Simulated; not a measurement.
Consider LiF in the rock salt structure (space group Fm-3m, No. 225; a = 4.068 Å). Axes: x, y, z lie along the cube axes.

The values are results of plane-wave PAW DFT at the PBE level (unnamed code 420 eV), scalar-relativistic without spin-orbit coupling, not measurements.

It is then changed as follows: a pure shear with ε_xy = ε_yx = 0.0171, atoms relaxed at fixed cell.

Task: What does the calculation give for the valence-band top at Γ after the change?

Result: The valence-band top at Γ (three highest levels, from the VBM) is 0.00, -0.09, -0.18 eV.

Task: Predict the new stress.

Result: The stress (xx, yy, zz, yz, xz, xy; compression positive) comes out as (0.07, 0.07, -0.05, 0.00, 0.00, -2.07) GPa.

Task: What does the calculation give for the energy relative to the base after the change?

Result: The energy grows by 1.9 meV/atom.

The levels and masses belong to the bands next to the band gap. The cells carry an imposed strain or load. No phonon test of stability was made.
